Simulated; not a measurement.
Start from KTaO₃ in the cubic perovskite structure (space group Pm-3m, No. 221).

```yaml
crystal:
  lattice:
    - [4.02436, 0.00000, 0.00000]
    - [0.00000, 4.02436, 0.00000]
    - [0.00000, 0.00000, 4.02436]
  atoms:
    - { symbol: K, position: [0.00000, 0.00000, 0.00000] }
    - { symbol: Ta, position: [0.50000, 0.50000, 0.50000] }
    - { symbol: O, position: [0.50000, 0.00000, 0.50000] }
    - { symbol: O, position: [0.00000, 0.50000, 0.50000] }
    - { symbol: O, position: [0.50000, 0.50000, 0.00000] }
```

Cartesian axes are those of the cell as printed.

Calculations: PBE, no spin-orbit coupling.

Now apply this change: tensor shear ε_xy = +0.67 % (engineering shear γ = 0.0134); the atoms relax in the strained cell.

Question: Predict the stress tensor and what it implies for the stiffness.

Answer: Stress of the strained cell less that of the base (GPa, compression positive):
```
   0.01   -1.32    0.00
  -1.32    0.01    0.00
   0.00    0.00    0.01
```

Then −Δσ/γ with γ = 2ε = 0.0134 gives relaxed-ion elastic constants: C66 ≈ 99 GPa.

No phonon test of stability was made.
